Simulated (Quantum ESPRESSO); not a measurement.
A working Quantum ESPRESSO input for La2S2O (P2_1/c, 20 atoms in the cell) (DFT, PBEsol, plane waves, GBRV 1.5 ultrasoft (PBESOL) pseudopotentials):

```fortran
&CONTROL
    calculation = 'scf',
    prefix = 'la2s2o',
    outdir = './out',
    pseudo_dir = './',
    tprnfor = .true.,
    tstress = .true.,
/
&SYSTEM
    ibrav = 0,
    nat = 20,
    ntyp = 3,
    ecutwfc = 40,
    ecutrho = 200,
    occupations = 'smearing',
    smearing = 'gauss',
    degauss = 0.000734986,
/
&ELECTRONS
    conv_thr = 1.0d-10,
/
ATOMIC_SPECIES
La   138.9055  la_pbesol_v1.uspp.F.UPF
S     32.0600  s_pbesol_v1.4.uspp.F.UPF
O     15.9990  o_pbesol_v1.2.uspp.F.UPF
ATOMIC_POSITIONS {crystal}
La    0.13968000    0.55568000    0.75266000
La    0.86032000    0.44432000    0.24734000
La    0.86032000    0.05568000    0.74734000
La    0.13968000    0.94432000    0.25266000
La    0.41676000    0.13015000    0.69029000
La    0.58324000    0.86985000    0.30971000
La    0.58324000    0.63015000    0.80971000
La    0.41676000    0.36985000    0.19029000
S     0.07878000    0.22717000    0.52690000
S     0.92122000    0.77283000    0.47310000
S     0.92122000    0.72717000    0.97310000
S     0.07878000    0.27283000    0.02690000
S     0.32874000    0.84722000    0.94671000
S     0.67126000    0.15278000    0.05329000
S     0.67126000    0.34722000    0.55329000
S     0.32874000    0.65278000    0.44671000
O     0.38308000    0.41186000    0.84991000
O     0.61692000    0.58814000    0.15009000
O     0.61692000    0.91186000    0.65009000
O     0.38308000    0.08814000    0.34991000
K_POINTS {automatic}
2 3 3  0 0 0
CELL_PARAMETERS {bohr}
  16.11856827     0.00000000     0.00000000
   0.00000000    13.57619877     0.00000000
  -1.86464946     0.00000000    13.19098188
```

The run converged in 17 iterations: free energy E − TS -15536.5579 eV; top of the valence band (on the code's own zero) 9.37 eV; gap on the k-point mesh 2.26 eV; pressure 2.88 GPa; largest force (vector length) 0.322 eV/Å. Each of these slips is then made, one at a time:

(1)
```diff
-    smearing = 'gauss',
+    smearing = 'fermi',
```

(2)
```diff
+    input_dft = 'XC-000I-000I-101L-130L-000I-000I',
```

(3)
positions typed to 3 decimals

Task: Predict the outcome of each change, for a build of the program without libxc.

Result: 
(1) A value that the program does not know. The program stopped before any SCF iteration.
```
Error in routine  set_occupations (1):
smearing fermi unknown
```

(2) A functional that needs a library missing from this build. The program stopped before any SCF iteration.
```
Error in routine matching_shortIDs (1):
libxc needed for this functional, but it is not linked
```

(3) Coordinates rounded to 3 decimals, which here keeps all 4 symmetry operations and only shifts the atoms slightly. The run converged in 17 iterations without an error; against the sound input the free energy stays essentially unchanged (within 1 meV/atom), the pressure moves little (2.88 to 2.92 GPa), the largest force goes from 0.322 to 0.360 eV/Å and the gap on the mesh moves little (2.258 to 2.260 eV). The log holds lines such as “c_bands:  5 eigenvalues not converged”, but the sound input's log has warnings of this kind too, so they don't come from the rounding.

The starting cell comes from a database of computed structures (which also holds hypothetical and non-ambient phases and stackings), without a prior relaxation at this level. Its lattice was rescaled by a random factor within 2.5 % of one.

Left out of this page: 4 runs of the series outside the window shown, repeating another row's setting, or not comparable.
